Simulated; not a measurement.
Functionals compared on a constructed model of the (111) surface of fcc Cu, a pseudomorphic layer of Ir in the host's stacking (bottom of the slab: a bare face, its two planes held), in the program (plane waves, PAW). The structure was relaxed with PBE; the other rows are single points on it. Cutoff 420 eV.

Model: 7-atom slab, 12.9 Å thick at the start with caps and adatoms (thin: gaps and levels are the slab's own), 17x17x1 mesh, Fermi-Dirac 0.1 eV, dipole correction, 2 atoms held, the rest relaxed; symmetry of the start imposed; no spin, no spin-orbit, no U. In PBE it is, or lies within 0.01 eV a 1x1 cell of, the lowest of the 2 structures of its composition computed so far; subsurface sites and larger cells were not tried. These notes are the PBE run's.

```
functional  work function of the top face (eV)  rough cost of the single point
----------  ----------------------------------  ------------------------------
PBE                                       5.70                               –
RPBE                                       ___         roughly 23 core-seconds
```

**Question.** Fill in the missing entries.

**Answer.** 
- RPBE, work function of the top face (eV): 5.56

The program is a quantum-chemistry and plane-wave code.
